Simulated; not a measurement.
Functionals compared on H2O on the 1x1 (100) surface of rock-salt MgO (cut with top plane Mg + O), one in a 2x2 cell, started at the site 'bridge Mg-O (span 2.1 Å)', in the program (plane waves, PAW). The structure was relaxed with PBE; the other rows are single points on it, each with its references at the same level. Cutoff 420 eV (500 eV for r2SCAN). All four functionals used the same mesh, 3x3x1.

Host crystal: rock-salt MgO, with a band gap (PBE, scalar-relativistic without spin-orbit coupling).

Slab: 35 atoms, 6.4 Å thick at the start under the adsorbate (thin: gaps and levels are the slab's own); k 3x3x1, smearing 0.01 eV, dipole-corrected; 16 atoms held, the rest relaxed; no symmetry held; no spin, no spin-orbit, no U, no dispersion correction. At the end it is bonded to Mg. In PBE it is, or lies within 0.03 eV of, the lowest of the starts that converged. These notes are the PBE run's. Adsorption energies are against H2O(g). A negative adsorption energy means that the adsorbate is more stable on the surface than in its reference.

| functional | adsorption energy (eV) | rough cost of the single point |
|---|---|---|
| PBE | -0.46 | – |
| RPBE | -0.25 | around 2.5 core-minutes (rough) |
| r2SCAN | (withheld) | roughly 5 core-minutes |
| HSE06 | -0.48 | about 90 core-minutes (a rough figure) |

**Question.** What belongs in the gaps?

**Answer.** 
- r2SCAN, adsorption energy (eV): -0.60

The program is a first-principles code.
